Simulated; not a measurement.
Consider Mg2Si (space group Fm-3m, No. 225; a = 6.365 Å).

The values are results of PBE (PAW; 420 eV plane waves; scalar-relativistic without spin-orbit coupling), not measurements.

Before the change:

* **Band gap**: 0.22 eV
* **Volume per atom**: 21.49 Å³

Perturbation: cell and atoms relaxed at a pressure of 9 GPa.

Question: Predict the new band gap.

Answer: The band gap nearly closes, to about 0.05 eV (base: 0.22 eV).

Question: Estimate the effect on the volume per atom.

Answer: The volume per atom drops by 2.60 Å³, from 21.49 Å³ to 18.89 Å³.

Load acts through the strain it causes; cell and atoms are relaxed under it. No phonon test of stability was made. No other phases were tried under pressure. The final runs are not spin-polarised. The gap left under pressure is only about as large as the width of the smearing (0.05 eV). The small gap of Mg2Si can change with the level of theory.
